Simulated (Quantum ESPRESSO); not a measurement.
**A self-consistent single point of BiB₂O₅ (C2/c, 32 atoms in the cell) with Quantum ESPRESSO**

Computed with PBEsol, PseudoDojo standard norm-conserving (PBESOL) pseudopotentials (plane waves; Quantum ESPRESSO).

The input file:

```fortran
&control
 calculation = 'scf'
 prefix = 'run'
 outdir = './work'
 pseudo_dir = './'
 tprnfor = .true.
 tstress = .true.
/
&system
 ibrav = 0
 nat = 32
 ntyp = 3
 ecutwfc = 85
 occupations = 'smearing'
 smearing = 'methfessel-paxton'
 degauss = 0.0073499
/
&electrons
 conv_thr = 1.0e-11
/
ATOMIC_SPECIES
B     10.8100  B.upf
Bi   208.9804  Bi.upf
O     15.9990  O.upf
CELL_PARAMETERS angstrom
   5.7653150000    -3.4196800000     0.0000000000
   5.7653150000     3.4196800000     0.0000000000
  -2.2806810000     0.0000000000     9.9867290000
ATOMIC_POSITIONS crystal
B     0.4411300000    0.8293100000    0.3591100000
B     0.5588700000    0.1706900000    0.6408900000
B     0.1706900000    0.5588700000    0.1408900000
B     0.8293100000    0.4411300000    0.8591100000
B     0.2815000000    0.7660200000    0.9989100000
B     0.7185000000    0.2339800000    0.0010900000
B     0.2339800000    0.7185000000    0.5010900000
B     0.7660200000    0.2815000000    0.4989100000
Bi    0.9841600000    0.3833800000    0.3081600000
Bi    0.0158400000    0.6166200000    0.6918400000
Bi    0.6166200000    0.0158400000    0.1918400000
Bi    0.3833800000    0.9841600000    0.8081600000
O     0.9433800000    0.6718200000    0.1590800000
O     0.0566200000    0.3281800000    0.8409200000
O     0.3281800000    0.0566200000    0.3409200000
O     0.6718200000    0.9433800000    0.6590800000
O     0.3994400000    0.8937200000    0.0272200000
O     0.6005600000    0.1062800000    0.9727800000
O     0.1062800000    0.6005600000    0.4727800000
O     0.8937200000    0.3994400000    0.5272200000
O     0.6514200000    0.7236200000    0.3103500000
O     0.3485800000    0.2763800000    0.6896500000
O     0.2763800000    0.3485800000    0.1896500000
O     0.7236200000    0.6514200000    0.8103500000
O     0.8300800000    0.2146600000    0.1287300000
O     0.1699200000    0.7853400000    0.8712700000
O     0.7853400000    0.1699200000    0.3712700000
O     0.2146600000    0.8300800000    0.6287300000
O     0.3659400000    0.7066200000    0.4102100000
O     0.6340600000    0.2933800000    0.5897900000
O     0.2933800000    0.6340600000    0.0897900000
O     0.7066200000    0.3659400000    0.9102100000
K_POINTS automatic
3 3 2  0 0 0
```

Log, with long lists cut:

```
     Message from routine setup:
     using ibrav=0 with symmetry is DISCOURAGED, use correct ibrav instead
     G-vector sticks info
     --------------------
     sticks:   dense  smooth     PW     G-vecs:    dense   smooth      PW
     Sum        3807    3807   1027               281323   281323   39473

     bravais-lattice index     =            0
     lattice parameter (alat)  =      12.6672  a.u.
     unit-cell volume          =    2657.4088 (a.u.)^3
     number of atoms/cell      =           32
     number of atomic types    =            3
     number of electrons       =       204.00
     number of Kohn-Sham states=          122
     kinetic-energy cutoff     =      85.0000  Ry
     charge density cutoff     =     340.0000  Ry
     scf convergence threshold =      1.0E-11
     mixing beta               =       0.7000
     number of iterations used =            8  plain     mixing
     Exchange-correlation= PBESOL
                           (   1   4  10   8   0   0   0)

     crystal axes: (cart. coord. in units of alat)
               a(1) = (   0.860082  -0.510155   0.000000 )
               a(2) = (   0.860082   0.510155   0.000000 )
               a(3) = (  -0.340237   0.000000   1.489842 )

     reciprocal axes: (cart. coord. in units 2 pi/alat)
               b(1) = (  0.581340 -0.980094  0.132761 )
               b(2) = (  0.581340  0.980094  0.132761 )
               b(3) = ( -0.000000  0.000000  0.671212 )

     ./B.upf
     Pseudo is Norm-conserving + core correction, Zval =  3.0
     Using radial grid of 1534 points,  4 beta functions with:

     ./Bi.upf
     Pseudo is Norm-conserving + core correction, Zval = 15.0
     Using radial grid of 1474 points,  8 beta functions with:

     ./O.upf
     Pseudo is Norm-conserving + core correction, Zval =  6.0
     Using radial grid of  936 points,  5 beta functions with:

     atomic species   valence    mass     pseudopotential
   [... lines left out ...]
        29        O      tau(  29) = (   0.7829212   0.1737997   0.6111481  )
        30        O      tau(  30) = (   0.5970063  -0.1737997   0.8786939  )
        31        O      tau(  31) = (   0.7671248   0.1737997   0.1337729  )
        32        O      tau(  32) = (   0.6128028  -0.1737997   1.3560691  )

     number of k points=     8  Methfessel-Paxton smearing, width (Ry)=  0.0073
                       cart. coord. in units 2pi/alat
        k(    1) = (   0.0000000   0.0000000   0.0000000), wk =   0.1111111
        k(    2) = (   0.0000000   0.0000000  -0.3356060), wk =   0.1111111
        k(    3) = (   0.1937799   0.3266979   0.0442537), wk =   0.4444444
        k(    4) = (   0.1937799   0.3266979  -0.2913523), wk =   0.4444444
        k(    5) = (   0.3875598   0.0000000   0.0885075), wk =   0.2222222
        k(    6) = (   0.3875598   0.0000000  -0.2470986), wk =   0.2222222
        k(    7) = (  -0.0000000  -0.6533958  -0.0000000), wk =   0.2222222
        k(    8) = (  -0.0000000  -0.6533958  -0.3356060), wk =   0.2222222

     Dense  grid:   281323 G-vectors     FFT dimensions: (  75,  75, 120)

     Initial potential from superposition of free atoms

     starting charge     203.9948, renormalised to     204.0000
     Self-consistent Calculation

     iteration #  1     ecut=    85.00 Ry     beta= 0.70
     Davidson diagonalization with overlap
     ethr =  1.00E-02,  avg # of iterations =  2.0

     total energy              =   -1357.93960081 Ry
     estimated scf accuracy    <       6.67673666 Ry

     iteration #  2     ecut=    85.00 Ry     beta= 0.70
     Davidson diagonalization with overlap
     ethr =  3.27E-03,  avg # of iterations =  2.8

     total energy              =   -1359.70590117 Ry
     estimated scf accuracy    <       6.06778567 Ry

     iteration #  3     ecut=    85.00 Ry     beta= 0.70
     Davidson diagonalization with overlap
     ethr =  2.97E-03,  avg # of iterations =  2.0

     total energy              =   -1360.81362274 Ry
     estimated scf accuracy    <       0.14335092 Ry

   [... 12 blocks of this kind left out ...]

     iteration # 16     ecut=    85.00 Ry     beta= 0.70
     Davidson diagonalization with overlap
     ethr =  6.00E-13,  avg # of iterations =  2.0

     total energy              =   -1360.88526151 Ry
     estimated scf accuracy    <          8.6E-11 Ry

     iteration # 17     ecut=    85.00 Ry     beta= 0.70
     Davidson diagonalization with overlap
     ethr =  1.00E-13,  avg # of iterations =  2.0
     End of self-consistent calculation

          k = 0.0000 0.0000 0.0000 ( 35169 PWs)   bands (ev):

   -16.9020 -16.8813 -16.8752 -16.8698 -16.8010 -16.7957 -16.7735 -16.7398
   -16.7139 -16.7138 -16.7129 -16.7066 -16.6992 -16.6956 -16.6951 -16.6905
   -16.6673 -16.6656 -16.6565 -16.6557 -14.8223 -14.5743 -14.5181 -14.3287
   -13.7486 -13.4979 -13.3663 -13.3561 -13.3350 -13.1073 -13.0458 -12.7410
   -12.3143 -12.3043 -12.2989 -12.0600 -11.9774 -11.9654 -11.9337 -11.9286
    -5.4846  -4.9936  -4.7959  -4.6759  -3.5468  -3.2459  -3.2444  -3.0447
    -1.5942  -1.2783  -0.8083  -0.7972  -0.6831  -0.4505  -0.0581  -0.0519
     0.1335   0.3383   0.4577   0.6083   0.6673   0.6786   0.8836   0.9270
     1.1300   1.1630   1.1833   1.2197   1.3437   1.4694   1.4912   1.5439
     2.0307   2.1126   2.1890   2.2861   2.4086   2.6202   2.7886   2.9498
     3.0135   3.0390   3.0547   3.3766   3.3971   3.4521   3.5622   3.6873
     3.7721   3.7836   3.8597   3.8904   3.8932   3.9654   4.0410   4.0505
     4.0663   4.1460   4.1473   4.2241   4.2313   4.6769   5.0619   5.2704
     9.5687   9.8371  10.5753  10.6953  10.9301  11.0574  11.3029  11.3034
    11.3910  11.4090  11.4639  11.9014  11.9999  12.1662  12.2807  12.4368
    12.6964  12.9952

          k = 0.0000 0.0000-0.3356 ( 35170 PWs)   bands (ev):

   -16.8988 -16.8988 -16.8570 -16.8570 -16.8153 -16.8153 -16.7486 -16.7486
   -16.7137 -16.7137 -16.7067 -16.7067 -16.7009 -16.7009 -16.6919 -16.6919
   -16.6663 -16.6663 -16.6563 -16.6563 -14.7340 -14.7340 -14.3966 -14.3966
   -13.6295 -13.6295 -13.3457 -13.3457 -13.2509 -13.2509 -12.8754 -12.8754
   -12.3097 -12.3097 -12.1869 -12.1869 -11.9651 -11.9651 -11.9186 -11.9186
    -5.2767  -5.2767  -4.7135  -4.7135  -3.4225  -3.4225  -3.1334  -3.1334
    -1.1434  -1.1434  -0.8964  -0.8964  -0.7370  -0.7370   0.0294   0.0294
     0.1651   0.1651   0.2915   0.2915   0.6176   0.6176   0.8927   0.8927
     1.0914   1.0914   1.2675   1.2675   1.5809   1.5809   1.7597   1.7597
     2.0968   2.0968   2.2627   2.2627   2.3846   2.3846   2.7844   2.7844
     3.1244   3.1244   3.2357   3.2357   3.4269   3.4269   3.5170   3.5170
   [... lines left out ...]
     the Fermi energy is     5.1204 ev
!    total energy              =   -1360.88526151 Ry
   [... lines left out ...]

     convergence has been achieved in  17 iterations

     Forces acting on atoms (cartesian axes, Ry/au):

     atom    1 type  1   force =     0.00051004    0.00105752    0.00048995
     atom    2 type  1   force =    -0.00051004   -0.00105752   -0.00048995
     atom    3 type  1   force =    -0.00051004    0.00105752   -0.00048995
     atom    4 type  1   force =     0.00051004   -0.00105752    0.00048995
     atom    5 type  1   force =    -0.00150894    0.00024210   -0.00077602
     atom    6 type  1   force =     0.00150894   -0.00024210    0.00077602
   [... 21 lines left out ...]
     atom   28 type  3   force =     0.00035438    0.00243255    0.00072633
     atom   29 type  3   force =     0.00063843    0.00366681    0.00281428
     atom   30 type  3   force =    -0.00063843   -0.00366681   -0.00281428
     atom   31 type  3   force =    -0.00063843    0.00366681   -0.00281428
     atom   32 type  3   force =     0.00063843   -0.00366681    0.00281428

     Total force =     0.017703     Total SCF correction =     0.000007

          total   stress  (Ry/bohr**3)                   (kbar)     P=      -38.50
  -0.00027834   0.00000000   0.00000834          -40.95        0.00        1.23
   0.00000000  -0.00025014   0.00000000            0.00      -36.80        0.00
   0.00000834   0.00000000  -0.00025668            1.23        0.00      -37.76

   JOB DONE.
```

The run converged in 17 iterations.

The starting cell comes from a database of computed structures (which also holds hypothetical and non-ambient phases and stackings), without a prior relaxation at this level. With a pressure of about -4 GPa the cell is away from its equilibrium volume at this level. The run gives no clean gap (levels at the Fermi energy touch, overlap or are partly filled at this smearing), which alone does not show that the compound is a metal. Each formula unit has an odd number of electrons (formally Bi⁴⁺), and the run is without spin polarisation, so magnetic states, which could lie lower and open a gap, were not tried.

Cost on one core of a shared machine: roughly 20 min.
